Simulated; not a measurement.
Ge: response to strain

The reference is Ge in the diamond structure (space group Fd-3m, No. 227; a = 5.762 Å). Axes: x, y, z lie along the cube axes.

Strains are applied to the cell and any free atomic positions relax; under biaxial strain the out-of-plane vector relaxes too.

The values are results of an electronic-structure code, PBE, PAW, cutoff 420 eV, scalar-relativistic without spin-orbit coupling, not measurements.

Candidates:
(a) biaxial strain −0.50 %, plane normal [001], relaxed out of plane
(b) biaxial strain +2.00 %, plane normal [001], relaxed out of plane
(c) biaxial strain +2.50 %, plane normal [001], relaxed out of plane

Notes on the quantities. energy relative to the base: free energy F.

Q: Order them by energy relative to the base, highest first.

A: (c) biaxial strain +2.50 %, plane normal [001], relaxed out of plane (+9.9 meV/atom), (b) biaxial strain +2.00 %, plane normal [001], relaxed out of plane (+6.4 meV/atom), (a) biaxial strain −0.50 %, plane normal [001], relaxed out of plane (+0.4 meV/atom)

Stability against distortions was not tested.
